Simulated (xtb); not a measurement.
xtb 6.7.1, GFN2-xTB: Nb(NMe)(OiPr)2(NEt2) (CC[N](CC)[Nb](=[N]C)([O]C(C)C)[O]C(C)C), 43 atoms. The geometry is a generated start, not checked to be a minimum at this level.

method: GFN2-xTB
--acc: 1 (default)
--etemp (K): 300 (default)
detailed input (--input): none: ANC optimiser, Lindh (1995) Hessian, microcycle=20, maxdispl=1.0, hlow=0.01 (default)
basis functions: 97
valence electrons: 98

Charge 0 and multiplicity 1 are set for this test and not shown to be the ground state.

The structure is relaxed from this start with --opt LEVEL for the levels crude, sloppy, loose, lax, normal, tight, vtight, extreme, once each. Up to the end of the extreme run atoms move by at most 3.3 Å along an axis.

Q: What is the loosest level that ends within 5 meV of the extreme run, and how many cycles does it take?

A: normal: 98 cycles against 160, ending 2.5 meV above.

| level | cycles | energy above the extreme run (meV) | gradient norm (eV/Å) |
|---|---|---|---|
| crude | 1 | 100 | 0.18 |
| sloppy | 1 | 100 | 0.18 |
| loose | 1 | 100 | 0.18 |
| lax | 4 | 100 | 0.13 |
| normal | 98 | 2.5 | 0.016 |
| tight | 118 | 0.36 | 0.019 |
| vtight | 156 | 0.011 | 0.0021 |
| extreme | 160 | — | 0.0014 |
